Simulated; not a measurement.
We consider PbS (Cmcm, No. 63, 4 atoms in the cell; start mp-1018115; high-pressure phase), described by PBEsol (plane waves, PAW).

Settings: plane-wave cutoff 520 eV, 8×8×8 k mesh, Fermi–Dirac smearing 0.01 eV, scalar-relativistic PAW data made under PBE.

Cell (relaxed at this level):

```cif
data_Pb2S2
_chemical_formula_sum 'Pb2 S2'
_space_group_name_H-M_alt 'P 1'
_space_group_IT_number 1
_cell_length_a 6.14590
_cell_length_b 6.14590
_cell_length_c 4.23615
_cell_angle_alpha 90.000
_cell_angle_beta 90.000
_cell_angle_gamma 141.053
loop_
_space_group_symop_operation_xyz
  'x, y, z'
loop_
_atom_site_label
_atom_site_type_symbol
_atom_site_fract_x
_atom_site_fract_y
_atom_site_fract_z
_atom_site_occupancy
Pb1 Pb 0.87305 0.12695 0.75000 1
Pb2 Pb 0.12695 0.87305 0.25000 1
S1 S 0.64104 0.35896 0.75000 1
S2 S 0.35896 0.64104 0.25000 1
```

Q: Estimate the band gap, Γ–Γ gap and bulk modulus that the calculation returns.

A: 
- band gap: 0.97 eV (on the SCF k mesh)
- Γ–Γ gap: 5.14 eV
- bulk modulus: 37.1 GPa

Note: the relaxation could not lower the start's symmetry, so the cell can be a saddle point above a distorted one; the bulk modulus is −V dP/dV from two relaxed cells at ±2 % in volume.

Spin–orbit coupling is not included; with these elements it can move the gap by several tenths of an eV or more.

The computed numbers hold no vibrational or temperature effects.

The result took very roughly 70 core-seconds.

A start named mp-… is a Materials Project structure, which need not be a measured phase.

The program is a code for electronic structure.
